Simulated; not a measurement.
## Defect calculation: B on the Si site + O on the N site (B_Si+O_N) in beta Si3N4

Level of theory: PBE, PAW (plane waves to 420 eV). Cell and caveats: 84-site cell; 2×2×2 shifted k-points; start: the Si(1) site; N(1) 1.74 Å away; not converged in cell size; relaxed from one start, so a lower configuration may exist; flagged in the runs: a host whose relaxation on this sampling wasn't shown to rest.

Neighbours after relaxation, in Å: of the B atom: N 1.48, N 1.52, N 1.52, O 2.55; of the O atom: Si 1.66, Si 1.66, B 2.55.

The name describes the start; the neighbours show where the atoms ended.

| charge | moment (μB) | largest move off a lattice site (Å) |
|---|---|---|
| 0 | not spin-polarised | 0.61 |

Flagged in the runs: a host whose relaxation on this sampling wasn't shown to rest.

All states together cost about 20 core-minutes (a rough figure).
